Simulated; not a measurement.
Pair distribution function (Mg-O) of MgO (rock salt), cell Mg32O32, begun in the crystal structure [in the run: it stayed crystalline; mean temperature 921 K (target 920 K); density 3.32 g/cm³, volume +8 % from the start crystal's; Γ point only, which a denser mesh shifts by 0.0 GPa in pressure and 0.01 eV/Å in forces], from MD at 921 K. All values below come from PBE (plane waves, PAW). Volume per atom 10.07 Å³, mean pressure 0.0 GPa.

```
r (Å) | g(r)
     1.30 |  0.00
     1.34 |  0.00
     1.38 |  0.00
     1.42 |  0.00
     1.46 |  0.00
     1.50 |  0.00
     1.54 |  0.00
     1.58 |  0.00
     1.62 |  0.00
     1.66 |  0.00
     1.70 |  0.00
     1.74 |  0.00
     1.78 |  0.03
     1.82 | # 0.13
     1.86 | ## 0.34
     1.90 | ##### 0.98
     1.94 | ######### 1.88
     1.98 | ################ 3.22
     2.02 | ####################### 4.60
     2.06 | ########################## 5.34
     2.10 | ############################## 6.05
     2.14 | ############################## 6.11
     2.18 | ############################ 5.67
     2.22 | ####################### 4.69
     2.26 | ################### 3.94
     2.30 | ############## 2.90
     2.34 | ########### 2.15
     2.38 | ####### 1.47
     2.42 | #### 0.89
     2.46 | ### 0.58
     2.50 | ## 0.35
     2.54 | # 0.21
     2.58 | # 0.13
     2.62 |  0.06
     2.66 |  0.02
     2.70 |  0.01
     2.74 |  0.00
     2.78 |  0.00
     2.82 |  0.00
     2.86 |  0.00
     2.90 |  0.00
     2.94 |  0.00
     2.98 |  0.00
     3.02 |  0.00
     3.06 |  0.00
     3.10 |  0.00
     3.14 |  0.00
     3.18 |  0.00
     3.22 |  0.01
     3.26 |  0.02
     3.30 |  0.03
     3.34 |  0.07
     3.38 | # 0.12
     3.42 | # 0.26
     3.46 | ## 0.46
     3.50 | #### 0.75
     3.54 | ##### 1.08
     3.58 | ####### 1.49
     3.62 | ######### 1.76
     3.66 | ########## 2.09
     3.70 | ############ 2.46
     3.74 | ############ 2.42
     3.78 | ############ 2.35
     3.82 | ########## 2.13
     3.86 | ######## 1.73
     3.90 | ####### 1.33
     3.94 | ##### 0.96
     3.98 | ### 0.61
     4.02 | ## 0.40
     4.06 | # 0.22
     4.10 | # 0.12
     4.14 |  0.05
     4.18 |  0.03
     4.22 |  0.01
     4.26 |  0.01
```

Question: From the above, determine where the first shell ends and the number of neighbours in it.

Answer: g is nil from 2.7 to 3.2 Å, so any cut there serves; 6.0 O round each Mg and 6.0 Mg round each O in the shell, from n = 4πρ∫r²g(r)dr.
